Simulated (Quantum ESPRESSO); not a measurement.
Quick settings and what they miss: GeIr (Pnma, 8 atoms in the cell)

Self-consistent single point.

```xyz
8
Lattice="5.4745 0.0000 0.0000 0.0000 3.5228 0.0000 0.0000 0.0000 6.1670" Properties=species:S:1:pos:R:3 pbc="T T T"
Ge     4.4144     2.6421     3.5695
Ge     1.0601     0.8807     2.5975
Ge     3.7974     0.8807     0.4860
Ge     1.6771     2.6421     5.6810
Ir     5.4623     2.6421     1.2917
Ir     0.0122     0.8807     4.8752
Ir     2.7495     0.8807     4.3752
Ir     2.7251     2.6421     1.7918
```

Method: LDA (PZ), PSlibrary PAW (LDA) pseudopotentials (plane waves; Quantum ESPRESSO).

Base settings: ecutwfc = 35 Ry; ecutrho = 350 Ry; occupations = smearing; smearing = fermi-dirac; degauss = 0.0073499 Ry; potentials = {Ge: Ge.pz-n-kjpaw_psl.1.0.0.UPF, Ir: Ir.pz-n-kjpaw_psl.1.0.0.UPF}; K_POINTS = automatic 4 6 3 0 0 0; conv_thr = 1e-09 Ry.

Tight run (finer mesh or higher cutoff; not a proven limit): ecutwfc: 35 Ry → 49 Ry; ecutrho: 350 Ry → 490 Ry; conv_thr: 1e-09 Ry → 7.3e-11 Ry; K_POINTS: automatic 4 6 3 0 0 0 → automatic 6 9 5 0 0 0. It gave Fermi level (on the code's own zero) 13.59 eV; pressure 8.29 GPa; largest force (vector length) 0.461 eV/Å.

Quick runs, as changes from the base:
- A: the base itself
- B: ecutwfc: 35 Ry → 24 Ry; ecutrho: 350 Ry → 240 Ry; smearing: fermi-dirac → methfessel-paxton; degauss: 0.0073499 Ry → 0.036749 Ry; conv_thr: 1e-09 Ry → 7.3e-06 Ry; K_POINTS: automatic 4 6 3 0 0 0 → automatic 4 4 4 0 0 0
- C: ecutwfc: 35 Ry → 21 Ry; ecutrho: 350 Ry → 210 Ry; degauss: 0.0073499 Ry → 0.0099958 Ry; K_POINTS: automatic 4 6 3 0 0 0 → automatic 1 1 1 0 0 0
- D: ecutwfc: 35 Ry → 17.5 Ry; ecutrho: 350 Ry → 175 Ry; K_POINTS: automatic 4 6 3 0 0 0 → automatic 4 4 4 1 1 1
- E: smearing: fermi-dirac → methfessel-paxton; degauss: 0.0073499 Ry → 0.0147 Ry; K_POINTS: automatic 4 6 3 0 0 0 → automatic 4 4 4 0 0 0

Energies are extrapolated to zero smearing width, which holds to low order in the width alone (under cold and Methfessel-Paxton smearing the free energy itself is taken).

Dashes: pressure of B, not trusted under this conv_thr with d or f elements; time of C, D, under 30 s.

The count of work is k-points × plane waves × bands × iterations; it is no time. Core times come from one kind of shared machine and are given to one figure; runs under 30 s give none.

The starting cell comes from a database of computed structures (which also holds hypothetical and non-ambient phases and stackings), without a prior relaxation at this level. Its lattice was rescaled by a random factor within 2.5 % of one. Spin polarisation is off. In the base run, with a pressure of about 8 GPa the cell is away from its equilibrium volume at this level. Without a gap this mesh is coarse (it stands for a supercell whose shortest vector is 19 Å).

```csv
run,energy less tight (meV/atom),pressure less tight (GPa),largest miss in a force vector (eV/Å),count of work / tight,core time / tight (rough)
A,19.0,-0.45,0.022,0.19,0.2
B,136.7,–,0.122,0.054,0.09
C,741.7,-43.97,1.661,0.0024,–
D,2711.2,-131.29,0.223,0.011,–
E,8.6,-0.65,0.117,0.25,0.3
```

Among the runs at the tight run's level, the energy misses run from 8.6 to 2711.2 meV/atom.

Left out of this page: 1 run of the series outside the window shown, repeating another row's setting, or not comparable.
